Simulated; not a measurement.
BP under load (space group Imm2), PBEsol with spin-orbit coupling, rigid bands. Condition of this run: uniaxial stress along [110] of 1 GPa (compression positive) (the target of the relaxation). Band gap 1.08 eV, N_c = 3.24e19 cm⁻³ and N_v = 1.67e19 cm⁻³ at 300 K, conductivity masses along z (a = (0.00, 2.26, 2.26) Å; b = (2.26, 0.00, 2.26) Å; c = (2.25, 2.25, 0.00) Å) of 0.278 mₑ (electrons) and 0.414 mₑ (holes). Take k_BT = 0.02585 eV.

Question: A film of it is 8 nm thick, with its normal along the direction named. Estimate the confinement energies in an infinite well.

Answer: ħ²π²/(2m t²) = 0.376 eV·nm²/(m/mₑ × t²) gives 21.1 meV for electrons and 14.2 meV for holes, so the gap would widen to about 1.12 eV. Finite barriers and nonparabolic bands lower this, and with several valleys or bands the heaviest mass along the normal sets the lowest level, not this average.

Question: What thermal injection velocity √(2k_BT/πm) limits a ballistic channel along the direction named?

Answer: 1.02e7 cm/s for electrons and 8.36e6 cm/s for holes, a ratio of √(m_h/m_e) = 1.22, for dilute carriers.

Question: Find the intrinsic carrier density and the intrinsic Fermi level.

Answer: n_i = √(N_c N_v) exp(−E_g/2k_BT) = 2.33e19 × exp(−20.89) = 2.0e10 cm⁻³. The level lies (k_BT/2) ln(N_v/N_c) = -9 meV from mid-gap (positive towards the conduction band). Each 0.1 eV added to the gap lowers n_i by a factor of 6.9.

Rigid bands with the computed gap; masses take one relaxation time for all states.
